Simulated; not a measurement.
System: K₂PtCl₆ (model structure, started from the K2PtCl6 type, Fm-3m, No. 225, 9 atoms in the cell). Method: r²SCAN+rVV10 (PAW).

Settings: plane-wave cutoff 560 eV, 6×6×6 k mesh, Fermi–Dirac smearing 0.01 eV, scalar-relativistic PAW data made under PBE.

Cell (relaxed at this level):

K2PtCl6 is modelled in the cubic space group Fm-3m (No. 225), Pearson symbol cF36. Lattice parameters: a = 9.661 Å, b = 9.661 Å, c = 9.661 Å, α = 90.00°, β = 90.00°, γ = 90.00°. K on 8c is coordinated by 12 Cl at 3.417 Å (cuboctahedral). Pt on 4a is surrounded by 6 Cl at 2.326 Å (octahedral). Cl on 24e is coordinated by 1 Pt at 2.326 Å and 4 K at 3.417 Å (square pyramidal). (Neighbours: up to the widest gap in distance over summed covalent radii, below 1.35, at either atom; cation-cation and far metal-metal contacts left out.)
(The calculation used a cell of 9 atoms; values per cell refer to that cell.)

Problem. Give the computed band gap and Γ–Γ gap.

Solution. 
- band gap = 1.95 eV (on the SCF k mesh)
- Γ–Γ gap = 3.26 eV

Note: the relaxation could raise the start's symmetry but not lower it, so the cell can be a saddle point.

Spin–orbit coupling is not included.

Computed values are for the static lattice.

A model structure was made by putting elements into a prototype or built by hand; it is no filed structure, need not be a known phase, and can be a saddle point held by its symmetry.

The program is a code for electronic structure.
